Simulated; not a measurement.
## How the smallest direct gap on the k points sampled of BaF₂ (Pnma, No. 62, 12 atoms in the cell; start mp-555585; a measured phase of this formula has another space group) moves with the method

No measured value is used here.

```json
[
 {"level (code)": "LDA", "value (eV)": "7.04", "cell (Å³/atom)": "16.57"},
 {"level (code)": "PBEsol", "value (eV)": "7.05", "cell (Å³/atom)": "17.46"},
 {"level (code)": "r²SCAN", "value (eV)": "?", "cell (Å³/atom)": "17.87"},
 {"level (code)": "r²SCAN+rVV10", "value (eV)": "?", "cell (Å³/atom)": "17.53"},
 {"level (code)": "dielectric-dependent PBEsol hybrid", "value (eV)": "11.36", "cell (Å³/atom)": "17.46"},
 {"level (code)": "HSE06+SOC", "value (eV)": "9.16", "cell (Å³/atom)": "17.46"},
 {"level (code)": "PBE0", "value (eV)": "9.97", "cell (Å³/atom)": "17.46"}
]
```

Question: Fill in the missing entries.

Answer: 
- r²SCAN, value (eV): 7.75
- r²SCAN+rVV10, value (eV): 7.72

Computed values are for a static lattice. Spin–orbit coupling is included only where a level's name says +SOC; with heavier elements it mostly lowers gaps and can invert bands.  Values are at the level's own relaxed cell; dielectric-dependent PBEsol hybrid at the PBEsol cell; HSE06+SOC at the PBEsol cell; PBE0 at the PBEsol cell. Cutoffs and k meshes differ between the levels. The program's density-functional and Hartree–Fock values are scalar-relativistic unless marked +SOC, with PAW data made under PBE.

A start named mp-… is a Materials Project structure, which need not be a measured phase.
